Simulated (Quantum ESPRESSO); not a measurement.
## Converging the plane-wave cutoff: BAs (R3m, 2 atoms in the cell)

```yaml
crystal:
  lattice:
    - [0.00000, 2.38283, 2.38283]
    - [2.38283, 0.00000, 2.38283]
    - [2.38283, 2.38283, 0.00000]
  atoms:
    - { symbol: B, position: [0.00606, 0.00606, 0.00606] }
    - { symbol: As, position: [0.25000, 0.25000, 0.25000] }
```

Computed with PBE, PSlibrary PAW (PBE, semicore) pseudopotentials (plane waves; Quantum ESPRESSO).

Base settings: ecutwfc = 50 Ry; ecutrho = 350 Ry; occupations = smearing; smearing = fermi-dirac; degauss = 0.00147 Ry; potentials = {B: B.pbe-n-kjpaw_psl.1.0.0.UPF, As: As.pbe-dn-kjpaw_psl.1.0.0.UPF}; K_POINTS = automatic 3 3 3 0 0 0; conv_thr = 1e-10 Ry; mixing_beta = 0.7.

Moved along: ecutrho.

The second cell is the first with its lattice scaled by 0.98.

The mesh stays at the base's, so the ladder's end is converged at best in this setting alone.

Only quantities that move along the ladder and can be compared are tabulated; the gap is left out on so coarse a mesh.

The count of work is k-points × plane waves × bands × iterations; it is no time. 

The starting cell has typed, rounded lattice constants, without a prior relaxation at this level. Its lattice was rescaled by up to half a per cent. One atom was moved a little off its site on purpose. In the base run, with a pressure of about 6 GPa the cell is away from its equilibrium volume at this level. In the base run, forces exceed 1 eV/Å.

Steps (ecutwfc): 17.5 Ry; 20 Ry; 22 Ry; 25 Ry; 28 Ry; 30 Ry; 35 Ry; 40 Ry; 45 Ry; 50 Ry; 55 Ry; 60 Ry; 68 Ry; 75 Ry; 88 Ry; 100 Ry; 120 Ry.

Question: What is the coarsest ecutwfc that holds the energy of the compressed cell less the first within 0.5 meV/atom of the last step, with all finer ones?

Answer: 55 Ry, at 0.31 of the last step's count of work; the step before is off by 0.90 meV/atom.

Question: What is the coarsest ecutwfc that holds the free energy within 2 meV/atom of the last step, with all finer ones?

Answer: 88 Ry; the step before is off by 3.0 meV/atom.

Question: What is the coarsest ecutwfc that holds the forces within 0.005 eV/Å of the last step, with all finer ones?

Answer: 28 Ry, at 0.12 of the last step's count of work; the step before is off by 0.021 eV/Å.

| ecutwfc | free energy less the last step's (meV/atom) | energy of the compressed cell less the first (meV/atom) | pressure (GPa) | largest difference of a force vector from the last step's (eV/Å) | count of work / last |
|---|---|---|---|---|---|
| 17.5 Ry | 40395.30 | -789.23 | -1937.23 | 0.011 | 0.057 |
| 20 Ry | 17851.82 | -152.60 | -928.03 | 0.090 | 0.070 |
| 22 Ry | 8865.08 | 683.03 | -496.82 | 0.011 | 0.082 |
| 25 Ry | 3359.45 | -18.45 | -211.40 | 0.021 | 0.096 |
| 28 Ry | 1229.54 | 78.91 | -86.91 | 0.003 | 0.12 |
| 30 Ry | 623.51 | 28.30 | -46.23 | 0.000 | 0.13 |
| 35 Ry | 103.19 | 46.84 | -3.09 | 0.000 | 0.16 |
| 40 Ry | 37.21 | 57.78 | 6.07 | 0.000 | 0.20 |
| 45 Ry | 34.34 | 58.17 | 6.35 | 0.000 | 0.23 |
| 50 Ry | 25.10 | 58.81 | 5.71 | 0.000 | 0.27 |
| 55 Ry | 13.89 | 58.15 | 5.79 | 0.000 | 0.31 |
| 60 Ry | 6.52 | 58.16 | 6.21 | 0.000 | 0.36 |
| 68 Ry | 3.35 | 57.96 | 6.60 | 0.000 | 0.43 |
| 75 Ry | 2.99 | 57.94 | 6.60 | 0.000 | 0.49 |
| 88 Ry | 1.21 | 57.99 | 6.55 | 0.000 | 0.65 |
| 100 Ry | 0.36 | 57.95 | 6.62 | 0.000 | 0.77 |
| 120 Ry | 0.00 | 57.91 | 6.61 | 0.000 | 1.0 |

The energy difference between the two cells stays within 1 meV/atom of the last step's from 40 Ry on, the total only from 100 Ry on: much of the error is common to both cells and cancels.

Two neighbours can agree and both be off: 68 Ry and 75 Ry differ by 0.35 meV/atom in the free energy, yet lie about 3.0 meV/atom from the last step.

At the lowest cutoff the pressure lies 1940 GPa under the last step's, the usual sign of Pulay stress in an incomplete plane-wave basis.
